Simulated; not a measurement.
The parent structure is GaP in the zinc blende structure (space group F-43m, No. 216; a = 5.4514 Å).

One thing is altered: In replaces 50.0 % of the Ga, ordered in a cell of 4 atoms (starting symmetry P-4m2) and fully relaxed.

The other end (x = 1) is InP in the zinc blende structure (space group F-43m, No. 216): 25.76 Å³/atom, gap 1.03 eV.

Levels (PAW): r2SCAN (500 eV, without spin-orbit coupling); HSE06 (420 eV, no spin-orbit coupling).

The geometry is relaxed with r2SCAN.

- r2SCAN band gap = 1.36 eV

Problem. What does HSE06 give at this geometry for the band gap?

Solution. The band gap goes up by 0.40 eV, from 1.36 eV to 1.76 eV.

Single points use the geometry relaxed with r2SCAN. Each cell is one ordered arrangement of few atoms, which overstates ordering effects compared with a random alloy. Stability against distortions was not tested.
